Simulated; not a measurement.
# Point-defect migration in rock-salt ZrN

Some mobile defects of rock-salt ZrN. Computed with PBE, PAW (plane waves to 420 eV).

Each figure is the lowest single hop between equivalent sites among the routes that converged and passed our checks, counted from the lowest site run. It need not be the barrier to long-range diffusion, and untried routes may lie lower. Climbing-image NEB, static nuclei, fixed cells, no finite-size correction; on the finer meshes named, energies are single points at the band's geometries. Saddle orders were checked for a part of the study's bands only and are not shown. Vacancies start on their lattice site; split forms were not set up.

| Defect | Route | Hop (Å) | Direction in the unit cell | Neighbours at the saddle | Cell |
|---|---|---|---|---|---|
| N vacancy, charge 0 | a nearby N jumps into the vacancy | 3.28 | (0.00, 0.51, 0.51) | 2 N at 2.54; 2 Zr at 1.97, Zr at 2.11, Zr at 2.42 Å | 64 sites, 4×4×4 shifted |
| Zr vacancy, charge 0 | a nearby Zr jumps into the vacancy | 3.10 | (0.00, -0.48, -0.48) | 2 N at 2.01, 2 N at 2.31 Å | 64 sites, 4×4×4 shifted |
| interstitial Cu, charge 0 | Cu moves farthest | 2.30 | (0.00, 0.50, 0.00) | 2 N at 1.80; 2 Zr at 2.19 Å | 64 sites, 4×4×4 shifted |

Order these hops by barrier, lowest first, with values.

interstitial Cu, charge 0: 0.90 eV; N vacancy, charge 0: 3.30 eV; Zr vacancy, charge 0: 4.32 eV. Gaps under about 0.1 eV are within the calculation's error.
